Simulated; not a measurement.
A self-consistent single point of TiAl (P4mm, 2 atoms in the cell) with the unnamed code.

Method: PBE (plane waves, PAW; the unnamed code).

The change in words: lattice scaled by 0.98; basis.ecutwfc: 420 eV → 250 eV. Reference geometry:
```
CELL_PARAMETERS angstrom
      2.84415     0.00000     0.00000
      0.00000     2.84415     0.00000
      0.00000     0.00000     4.09035
ATOMIC_POSITIONS crystal
  Ti 0.00000 0.00000 0.01222
  Al 0.50000 0.50000 0.50000
```

Reference input (self-consistent single point, DFT, PBE, plane waves, default PAW files): basis.ecutwfc = 420 eV; kpoints.mp_grid.grid = 12 12 8; hamiltonian.xc = pbe; hamiltonian.pseudopotentials = {kind: paw} (the program's default PAW files); scf.occupations.method = gaussian; scf.occupations.width = 0.1 eV. This run's input differs from it in these lines:

Unnamed-code input:
```diff
@@ -2,5 +2,5 @@
   lattice:
-    - [2.844150, 0.000000, 0.000000]
-    - [0.000000, 2.844150, 0.000000]
-    - [0.000000, 0.000000, 4.090350]
+    - [2.787267, 0.000000, 0.000000]
+    - [0.000000, 2.787267, 0.000000]
+    - [0.000000, 0.000000, 4.008543]
   atoms:
@@ -9,3 +9,3 @@
 basis:
-  ecutwfc: 420.0 eV
+  ecutwfc: 250.0 eV
 kpoints:
```

The program printed (abridged):

```
SCF iter   1: F=—  HF=-3036.907115 eV  |F-HF|=—  |Δ(HF+E_count)|=         —  Δρ=1.81e-2  dr2=4.12e-2  ethr=1.77e-3  ⟨swp⟩=4.8  Hψ=8399  notcnv=0
all-band conjugate gradients solve this SCF's bands
preconditioner: auto → none
SCF iter   2: F=—  HF=-3036.875019 eV  |F-HF|=—  |Δ(HF+E_count)|=   3.21e-2  Δρ=6.64e-3  dr2=3.96e-3  ethr=2.75e-4  ⟨swp⟩=2.1  Hψ=4276  notcnv=0  defer=31
   [... lines left out ...]
SCF iter   4: F=—  HF=-3036.872182 eV  |F-HF|=—  |Δ(HF+E_count)|=   8.30e-5  Δρ=2.93e-4  dr2=5.58e-5  ethr=1.77e-6  ⟨swp⟩=2.0  Hψ=2126  notcnv=0  defer=32
SCF iter   5: F=—  HF=-3036.872452 eV  |F-HF|=—  |Δ(HF+E_count)|=   2.70e-4  Δρ=8.81e-5  dr2=5.29e-6  ethr=3.72e-7  ⟨swp⟩=2.0  Hψ=2141  notcnv=0  defer=32
SCF iter   6: F=—  HF=-3036.872451 eV  |F-HF|=—  |Δ(HF+E_count)|=   1.17e-6  Δρ=3.00e-5  dr2=2.81e-7  ethr=3.53e-8  ⟨swp⟩=2.0  Hψ=2045  notcnv=0  defer=32
SCF iter   7: F=-3036.872451 eV  HF=-3036.872451 eV  |F-HF|=7.65e-9  |Δ(HF+E_count)|=   4.53e-8  Δρ=4.66e-6  dr2=1.01e-8  ethr=6.67e-10  ⟨swp⟩=4.5  Hψ=4960  notcnv=0
SCF 1 converged in 7 iterations: F = -3036.872451 eV  dr2 = 1.01e-8
Free energy (F): -3036.872451 eV
Internal energy: -3036.864907 eV  (E = F + TS)
E sigma→0 (E₀):  -3036.868679 eV
Entropy (-TS):   -0.007543 eV (-3.772 meV/atom)
Fermi energy:    11.512395 eV
--- Forces (eV/Å), atoms counted from 1 ---
  atom   1  Ti     0.00000000     0.00000000    -0.36851902
  atom   2  Al    -0.00000000     0.00000000     0.36850824
--- Stress (GPa, compression-positive) ---
        6.547559       0.000000      -0.000000
        0.000000       6.547559       0.000000
       -0.000000       0.000000       8.341982
  P = ⅓ Tr σ = 7.1457 GPa (71.457 kbar)
  The stress holds the Pulay correction. Without it, at fixed plane waves, as pw.x and ABINIT print it: P = -27.0605 GPa
```

The run converged in 7 iterations. Against the reference run the free energy rises by 552 meV/atom, the pressure goes from -1.97 to 7.15 GPa and the largest force goes from 0.273 to 0.369 eV/Å.

The starting cell has typed, rounded lattice constants, without a prior relaxation at this level. Its lattice was rescaled by up to half a per cent. One atom was moved a little off its site on purpose. For this run, on top of that: lattice scaled by 0.98. Spin polarisation is off. The unnamed code's pressure includes its estimate of the finite-basis (Pulay) stress. Without the estimate this run gives -27.06 GPa. The cutoff lies below the one recommended for these files, and most of the rise in free energy is the basis-set error this brings, not the cost of compressing the lattice.
